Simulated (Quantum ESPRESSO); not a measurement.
## Input and output of a self-consistent single point for SiO₂ (Ia-3, 24 atoms in the cell) (Quantum ESPRESSO)

Computed with LDA (PZ), GBRV 1.5 ultrasoft (LDA) pseudopotentials (plane waves; Quantum ESPRESSO 7.5).

This input was run:

```fortran
&control
   calculation = 'scf'
   prefix = 'SiO2'
   outdir = './tmp'
   pseudo_dir = './'
   tprnfor = .true.
   tstress = .true.
/
&system
   ibrav = 0
   celldm(1) = 13.734186595
   nat = 24
   ntyp = 2
   ecutwfc = 40
   ecutrho = 200
   occupations = 'smearing'
   smearing = 'gaussian'
   degauss = 0.0036749
/
&electrons
   conv_thr = 1.0d-8
   mixing_beta = 0.4
/
ATOMIC_SPECIES
Si    28.0850  si_lda_v1.uspp.F.UPF
O     15.9990  o_lda_v1.2.uspp.F.UPF
CELL_PARAMETERS alat
  -0.577350269     0.577350269     0.577350269
   0.577350269    -0.577350269     0.577350269
   0.577350269     0.577350269    -0.577350269
ATOMIC_POSITIONS bohr
Si    2.240065763   10.169502090   -2.240065763
Si   -2.240065763    5.689370565    2.240065763
Si    5.689370565    5.689370565    5.689370565
Si    2.240065763    2.240065763    2.240065763
Si   10.169502090   -2.240065763    2.240065763
Si    5.689370565    2.240065763   -2.240065763
Si   -2.240065763    2.240065763   10.169502090
Si    2.240065763   -2.240065763    5.689370565
O     7.929436328    3.964718164    6.822962783
O     0.000000000    3.964718164    1.106473545
O     0.000000000    3.964718164    9.035909873
O     7.929436328    3.964718164   -1.106473545
O     6.822962783    7.929436328    3.964718164
O     1.106473545    0.000000000    3.964718164
O     9.035909873    0.000000000    3.964718164
O    -1.106473545    7.929436328    3.964718164
O     3.964718164    6.822962783    7.929436328
O     3.964718164    1.106473545    0.000000000
O     3.964718164    9.035909873    0.000000000
O     3.964718164   -1.106473545    7.929436328
O    -3.964718164    3.964718164    3.964718164
O     3.964718164    3.964718164    3.964718164
O     3.964718164    3.964718164   -3.964718164
O     3.964718164   -3.964718164    3.964718164
K_POINTS automatic
5 5 5  0 0 0
```

Output (repeated stretches shortened):

```
     Message from routine setup:
     using ibrav=0 with symmetry is DISCOURAGED, use correct ibrav instead
     G-vector sticks info
     --------------------
     sticks:   dense  smooth     PW     G-vecs:    dense   smooth      PW
     Sum        2829    2255    627                95547    68179   10005

     bravais-lattice index     =            0
     lattice parameter (alat)  =      13.7342  a.u.
     unit-cell volume          =    1994.2837 (a.u.)^3
     number of atoms/cell      =           24
     number of atomic types    =            2
     number of electrons       =       128.00
     number of Kohn-Sham states=           77
     kinetic-energy cutoff     =      40.0000  Ry
     charge density cutoff     =     200.0000  Ry
     scf convergence threshold =      1.0E-08
     mixing beta               =       0.4000
     number of iterations used =            8  plain     mixing
     Exchange-correlation= SLA  PZ   NOGX NOGC
                           (   1   1   0   0   0   0   0)

     crystal axes: (cart. coord. in units of alat)
               a(1) = (  -0.577350   0.577350   0.577350 )
               a(2) = (   0.577350  -0.577350   0.577350 )
               a(3) = (   0.577350   0.577350  -0.577350 )

     reciprocal axes: (cart. coord. in units 2 pi/alat)
               b(1) = (  0.000000  0.866025  0.866025 )
               b(2) = (  0.866025  0.000000  0.866025 )
               b(3) = (  0.866025  0.866025  0.000000 )

     ./si_lda_v1.uspp.F.UPF
     Pseudo is Ultrasoft + core correction, Zval =  4.0
     Using radial grid of  899 points,  6 beta functions with:
     Q(r) pseudized with  8 coefficients,  rinner =    0.900   0.900   0.900
                                                       0.900   0.900

     ./o_lda_v1.2.uspp.F.UPF
     Pseudo is Ultrasoft + core correction, Zval =  6.0
     Using radial grid of  737 points,  5 beta functions with:
   [... lines left out ...]

     number of k points=    11  Gaussian smearing, width (Ry)=  0.0037
                       cart. coord. in units 2pi/alat
        k(    1) = (   0.0000000   0.0000000   0.0000000), wk =   0.0160000
        k(    2) = (   0.1732051   0.1732051   0.0000000), wk =   0.1920000
        k(    3) = (   0.3464102   0.3464102   0.0000000), wk =   0.1920000
        k(    4) = (   0.3464102   0.1732051   0.1732051), wk =   0.3840000
        k(    5) = (   0.5196152   0.3464102   0.1732051), wk =   0.3840000
        k(    6) = (   0.3464102   0.3464102   0.3464102), wk =   0.1280000
        k(    7) = (   0.0000000   0.0000000   0.3464102), wk =   0.0960000
        k(    8) = (   0.0000000  -0.1732051   0.5196152), wk =   0.1920000
        k(    9) = (  -0.6928203  -0.1732051  -0.1732051), wk =   0.1280000
        k(   10) = (   0.0000000   0.0000000   0.6928203), wk =   0.0960000
        k(   11) = (   0.0000000   0.5196152  -0.1732051), wk =   0.1920000

     Dense  grid:    95547 G-vectors     FFT dimensions: (  64,  64,  64)

     Smooth grid:    68179 G-vectors     FFT dimensions: (  60,  60,  60)

     Initial potential from superposition of free atoms

     starting charge     127.9952, renormalised to     128.0000
     Self-consistent Calculation

     iteration #  1     ecut=    40.00 Ry     beta= 0.40
     Davidson diagonalization with overlap
     ethr =  1.00E-02,  avg # of iterations =  3.2

     total energy              =    -594.99210746 Ry
     estimated scf accuracy    <       6.27851992 Ry

     iteration #  2     ecut=    40.00 Ry     beta= 0.40
     Davidson diagonalization with overlap
     ethr =  4.91E-03,  avg # of iterations =  2.0

     total energy              =    -596.31839766 Ry
     estimated scf accuracy    <       0.16856039 Ry

     iteration #  3     ecut=    40.00 Ry     beta= 0.40
     Davidson diagonalization with overlap
     ethr =  1.32E-04,  avg # of iterations =  9.7

     total energy              =    -596.30500304 Ry
     estimated scf accuracy    <       0.07076867 Ry

   [... 6 blocks of this kind left out ...]

     iteration # 10     ecut=    40.00 Ry     beta= 0.40
     Davidson diagonalization with overlap
     ethr =  1.40E-10,  avg # of iterations =  3.6

     total energy              =    -596.31540180 Ry
     estimated scf accuracy    <       0.00000001 Ry

     iteration # 11     ecut=    40.00 Ry     beta= 0.40
     Davidson diagonalization with overlap
     ethr =  8.58E-12,  avg # of iterations =  2.0
     End of self-consistent calculation

          k = 0.0000 0.0000 0.0000 (  8583 PWs)   bands (ev):

   -16.8800 -16.2295 -15.8343 -15.8343 -15.8343 -15.2895 -15.2895 -15.2895
   -14.6718 -14.6718 -14.6048 -14.6048 -14.5705 -14.5705 -14.5705 -14.4406
    -5.9715  -5.9715  -5.9715  -4.7717  -4.7717  -4.7717  -4.3060  -3.2580
    -3.2580  -3.2580  -2.7205  -2.7205  -2.7205  -2.6892  -2.6892  -2.6892
    -1.2880  -1.2880  -0.3173  -0.3173  -0.3173  -0.3022  -0.3022  -0.3022
    -0.0346  -0.0346  -0.0183  -0.0183  -0.0183   0.8455   0.8948   0.8948
     0.8948   1.0992   1.0992   1.0992   1.2811   1.2811   1.2811   1.6376
     1.6481   1.6481   1.8663   1.8663   1.8663   2.1817   2.1817   2.1817
     8.1214  10.1252  10.7018  10.7018  10.8508  12.1296  12.1296  12.1296
    12.5255  12.5255  12.5255  12.5679  12.5681

          k = 0.1732 0.1732 0.0000 (  8503 PWs)   bands (ev):

   -16.8165 -16.2551 -15.9797 -15.9238 -15.7689 -15.3374 -15.1958 -15.1946
   -14.6688 -14.6586 -14.6157 -14.6094 -14.5698 -14.5698 -14.5544 -14.4549
    -6.1029  -6.0745  -5.8921  -4.9748  -4.6625  -4.5886  -4.1772  -3.3581
    -3.2159  -3.1861  -2.7775  -2.7569  -2.7433  -2.7290  -2.6581  -2.6549
    -1.2335  -1.1876  -0.5096  -0.4422  -0.4091  -0.3132  -0.3021  -0.1997
    -0.0924   0.0333   0.1371   0.1655   0.2463   0.6379   0.8084   0.8757
     0.8913   1.0162   1.0431   1.0917   1.1769   1.2235   1.2384   1.5666
     1.6879   1.7348   1.8774   1.9073   1.9118   2.1646   2.1711   2.1877
     8.4421  10.3451  10.7407  10.8647  10.8998  11.4853  11.7384  12.0223
    12.2650  12.2999  12.3993  12.4878  12.5601

   [... 9 blocks of this kind left out ...]

     the Fermi energy is     5.4561 ev

!    total energy              =    -596.31540180 Ry
     estimated scf accuracy    <          1.4E-09 Ry
     smearing contrib. (-TS)   =      -0.00000000 Ry
     internal energy E=F+TS    =    -596.31540180 Ry

     The total energy is F=E-TS. E is the sum of the following terms:
     one-electron contribution =    -271.57782092 Ry
     hartree contribution      =     203.75879551 Ry
     xc contribution           =    -152.96109198 Ry
   [... lines left out ...]
     atom   12 type  2   force =     0.00000000    0.00000000    0.00815340
     atom   13 type  2   force =     0.00815340    0.00000000    0.00000000
     atom   14 type  2   force =    -0.00815340    0.00000000    0.00000000
     atom   15 type  2   force =    -0.00815340    0.00000000    0.00000000
     atom   16 type  2   force =     0.00815340    0.00000000    0.00000000
     atom   17 type  2   force =     0.00000000    0.00815340    0.00000000
     atom   18 type  2   force =     0.00000000   -0.00815340    0.00000000
     atom   19 type  2   force =     0.00000000   -0.00815340    0.00000000
     atom   20 type  2   force =     0.00000000    0.00815340    0.00000000
     atom   21 type  2   force =    -0.00000000    0.00000000   -0.00000000
     atom   22 type  2   force =     0.00000000   -0.00000000   -0.00000000
     atom   23 type  2   force =    -0.00000000    0.00000000    0.00000000
     atom   24 type  2   force =    -0.00000000   -0.00000000   -0.00000000

     Total force =     0.031266     Total SCF correction =     0.000028

          total   stress  (Ry/bohr**3)                   (kbar)     P=       23.84
   0.00016203   0.00000000   0.00000000           23.84        0.00        0.00
   0.00000000   0.00016203   0.00000000            0.00       23.84        0.00
   0.00000000   0.00000000   0.00016203            0.00        0.00       23.84

   JOB DONE.
```

The run converged in 11 iterations.

The starting cell comes from a database of computed structures (which also holds hypothetical and non-ambient phases and stackings), without a prior relaxation at this level. Its lattice was rescaled by a random factor within 2.5 % of one.

Cost on one core of a shared machine: roughly 5 min.
